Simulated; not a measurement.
**MgS: response to strain**

The reference is MgS in the rock salt structure (space group Fm-3m, No. 225; a = 5.203 Å). Axes: x, y, z lie along the cube axes.

Strains are applied to the cell and any free atomic positions relax; under biaxial strain the out-of-plane vector relaxes too.

Computed with r2SCAN, spin-orbit coupling left out.

```tsv
biaxial strain, plane normal [111], relaxed out of plane (%)	out-of-plane strain (%)
-2.5	1.25
-2.08	1.04
-1.67	?
-1.25	0.63
-0.83	0.42
-0.42	0.21
0	0.00
```

Fit ε⊥ = −νε + γε² (strains in %) to the rows shown and predict the withheld row.

Least squares on the printed values gives ν = 0.51 (the biaxial Poisson response) and γ = -0.003 (largest residual 0.00 %); this predicts 0.84 %, and the run gives 0.84 %, in agreement. The small γ comes from the rounding of the printed strains: no curvature is resolved here, and the rows fit a straight line with ν = 0.50 equally well within that rounding.

No phonon test of stability was made.
